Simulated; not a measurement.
The reference is HfS₂ in the CdI2 type structure (space group P-3m1, No. 164; a = 3.5475 Å, c = 5.5768 Å; layered, stacked along the Cartesian z axis). Axes: x lies along a and z along c of the hexagonal cell.

Calculations: unnamed code, PBEsol-D3(BJ), PAW, cutoff 420 eV, without spin-orbit coupling.

It is then changed as follows: biaxial strain −2.00 %, plane normal [001], relaxed out of plane (Cartesian); in-plane vectors clamped, the third vector and the atoms free.

Task: How does this affect the out-of-plane strain?

Result: The out-of-plane strain amounts to +0.60 %.

Task: What does the calculation give for the in-plane stress after the change?

Result: The mean in-plane stress (compression positive) comes out as +3.8 GPa.

Stability against distortions was not tested.
